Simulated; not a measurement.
```
CELL_PARAMETERS angstrom
      3.88195     0.00000     0.00000
      0.00000     6.39576     0.00000
      0.00000     0.00000    27.96933
ATOMIC_POSITIONS crystal
  Ga 0.00000 0.00039 0.00463
  P  0.00000 0.36743 0.00201
  Ga 0.50000 0.48246 0.04293
  P  0.50000 0.85870 0.04125
  Ga 0.50000 0.98777 0.12166
  P  0.50000 0.36145 0.12331
  Ga 0.00000 0.48680 0.16314
  P  0.00000 0.86093 0.16155
  Ga 0.00000 0.98680 0.24171
  P  0.00000 0.36093 0.24331
  Ga 0.50000 0.48777 0.28319
  P  0.50000 0.86145 0.28155
  Ga 0.50000 0.98246 0.36193
  P  0.50000 0.35870 0.36360
  Ga 0.00000 0.50039 0.40022
  P  0.00000 0.86743 0.40284
  Mg 0.00000 0.00311 0.48747
  S  0.00000 0.38925 0.48288
  Mg 0.50000 0.51143 0.52875
  S  0.50000 0.89229 0.53397
  Mg 0.50000 0.01013 0.61724
  S  0.50000 0.39286 0.61261
  Mg 0.00000 0.51016 0.65843
  S  0.00000 0.89285 0.66275
  Mg 0.00000 0.01016 0.74643
  S  0.00000 0.39285 0.74211
  Mg 0.50000 0.51013 0.78762
  S  0.50000 0.89286 0.79225
  Mg 0.50000 0.01143 0.87611
  S  0.50000 0.39229 0.87089
  Mg 0.00000 0.50311 0.91738
  S  0.00000 0.88925 0.92198
```

Values marked by level come from PBE (plane waves to 420 eV, PAW); HSE06 (plane waves to 420 eV, PAW). Geometries and values that name no level are of the first. Scalar-relativistic, without spin–orbit coupling; PBE gaps are too small against experiment. Its k-point mesh 6×4×1, Fermi–Dirac width 0.01 eV. HSE06 ran on meshes of its own (4×3×1, 5×3×3); its edges and gaps are taken over the mesh and over extra points off it, mostly where PBE has its edges.

**Question.** This cell holds two materials in layers. Name them, and give its gap and band alignment.

**Answer.** A (10-10) superlattice of 4 layers of GaP and 4 of MgS (both in the wurtzite type), in-plane lattice that of GaP; the cell holds Ga8P8Mg8S8 (GaP and MgS held in this type, which need not be the stable form). Offsets are the edge of MgS less that of GaP.
The strain of bulk MgS held on this lattice, in plane and along the normal is -4.26 and -1.49 %, then +2.97 %, the PBE gap of the superlattice over the mesh and listed points off it is 1.62 eV and the HSE06 gap of the superlattice over the mesh and listed points off it comes out as 2.42 eV. The valence offset, MgS less GaP (PBE) comes out as -1.75 eV. The valence offset, MgS less GaP (HSE06 edges on the PBE line-up) is -2.06 eV.
